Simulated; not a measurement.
A junction of CaS and LiBr (rock salt type) with the (001) plane, the lattice of BaO, plain interfaces has a valence offset of -1.00 eV and a conduction offset of +1.73 eV (LiBr less CaS; cell of 6/6 layers).

Plane-wave PAW runs of the program at 420 eV without spin–orbit coupling: superlattices relaxed at PBE give the line-up of the potential, and HSE06 the edges of the strained bulks, on coarser meshes and at the points of PBE's edges. Conduction edges are the lowest valleys, and lattices are PBE's, which mostly lie over measured ones. Materials are held in the type named, stable or not, and perovskites are cubic and untilted by symmetry.

The pair is picked from cases where an offset moves by 0.05 eV or more; larger jumps than 0.2 eV per 1 % of strain, or 0.6 eV, are left out as doubtful line-ups.

**Question.** How do they change on going to the (110) plane (cell of 7/7 layers)?

**Answer.** The valence offset stays within 0.05 eV, at -0.97 eV, and the conduction offset moves by +0.08 eV to +1.81 eV.
